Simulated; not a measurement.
Start of a relaxation of (Hf,Ta)O(O,N) alloy cell HfTa3N3O5 (polar orthorhombic (Pca2_1) start), prepared with a machine-learned potential:

```yaml
crystal:
  lattice:
    - [0.01166, 4.97329, 5.04758]
    - [0.01789, -4.96380, 5.03815]
    - [5.21580, -4.97180, 0.01062]
  atoms:
    - { symbol: Ta, position: [0.28106, 0.96554, 0.02988] }
    - { symbol: Ta, position: [0.78590, 0.46566, 0.03119] }
    - { symbol: Ta, position: [0.21482, 0.52658, 0.96575] }
    - { symbol: Hf, position: [0.72075, 0.01787, 0.97095] }
    - { symbol: Hf, position: [0.73593, 0.00294, 0.46742] }
    - { symbol: Ta, position: [0.24206, 0.49718, 0.46853] }
    - { symbol: Ta, position: [0.75627, 0.49884, 0.53314] }
    - { symbol: Ta, position: [0.23768, 0.00539, 0.52494] }
    - { symbol: O, position: [0.39457, 0.96975, 0.37293] }
    - { symbol: O, position: [0.90785, 0.47666, 0.37037] }
    - { symbol: O, position: [0.20396, 0.65251, 0.61918] }
    - { symbol: O, position: [0.72383, 0.17324, 0.62981] }
    - { symbol: O, position: [0.52692, 0.35216, 0.12072] }
    - { symbol: O, position: [0.04691, 0.82692, 0.13078] }
    - { symbol: O, position: [0.09734, 0.27965, 0.87295] }
    - { symbol: O, position: [0.59526, 0.77722, 0.87079] }
    - { symbol: N, position: [0.84961, 0.63291, 0.73799] }
    - { symbol: N, position: [0.33702, 0.15665, 0.72076] }
    - { symbol: N, position: [0.89997, 0.10457, 0.26449] }
    - { symbol: O, position: [0.40919, 0.58119, 0.28777] }
    - { symbol: N, position: [0.13377, 0.86432, 0.78900] }
    - { symbol: O, position: [0.60004, 0.39447, 0.76089] }
    - { symbol: N, position: [0.62086, 0.85335, 0.23333] }
    - { symbol: N, position: [0.13042, 0.37642, 0.22646] }
```

Calculation: r2SCAN (plane waves to 500 eV, PAW). Spin–orbit coupling is left out; the runs are not spin-polarised. Its k-point mesh 4×4×4, Fermi–Dirac width 0.01 eV.

Held fixed: nothing of the cell; free forces relaxed under 0.03 eV/Å.

Task: What does it relax into, and how much energy is released?

Result: The energy falls by 0.206 eV, and the end has space group P1.

```yaml
crystal:
  lattice:
    - [0.01980, 4.93722, 5.02516]
    - [0.03216, -4.91853, 5.00662]
    - [5.16333, -4.93435, 0.01773]
  atoms:
    - { symbol: Ta, position: [0.27945, 0.96639, 0.02951] }
    - { symbol: Ta, position: [0.78648, 0.46798, 0.03374] }
    - { symbol: Ta, position: [0.21691, 0.52117, 0.97091] }
    - { symbol: Hf, position: [0.72099, 0.02058, 0.97358] }
    - { symbol: Hf, position: [0.74325, 0.99632, 0.47281] }
    - { symbol: Ta, position: [0.24516, 0.49659, 0.47362] }
    - { symbol: Ta, position: [0.75661, 0.49842, 0.53227] }
    - { symbol: Ta, position: [0.23885, 0.00460, 0.52561] }
    - { symbol: O, position: [0.39002, 0.97003, 0.36619] }
    - { symbol: O, position: [0.90572, 0.48011, 0.36392] }
    - { symbol: O, position: [0.20366, 0.65245, 0.61905] }
    - { symbol: O, position: [0.72671, 0.17505, 0.62864] }
    - { symbol: O, position: [0.52967, 0.35526, 0.11954] }
    - { symbol: O, position: [0.04615, 0.82946, 0.13035] }
    - { symbol: O, position: [0.09551, 0.28380, 0.86876] }
    - { symbol: O, position: [0.58891, 0.78169, 0.86088] }
    - { symbol: N, position: [0.84846, 0.63111, 0.74103] }
    - { symbol: N, position: [0.33373, 0.15669, 0.72640] }
    - { symbol: N, position: [0.90052, 0.10339, 0.26314] }
    - { symbol: O, position: [0.40766, 0.58207, 0.28663] }
    - { symbol: N, position: [0.13291, 0.86183, 0.78879] }
    - { symbol: O, position: [0.59725, 0.39944, 0.75698] }
    - { symbol: N, position: [0.62146, 0.84916, 0.23373] }
    - { symbol: N, position: [0.13594, 0.36840, 0.23391] }
```
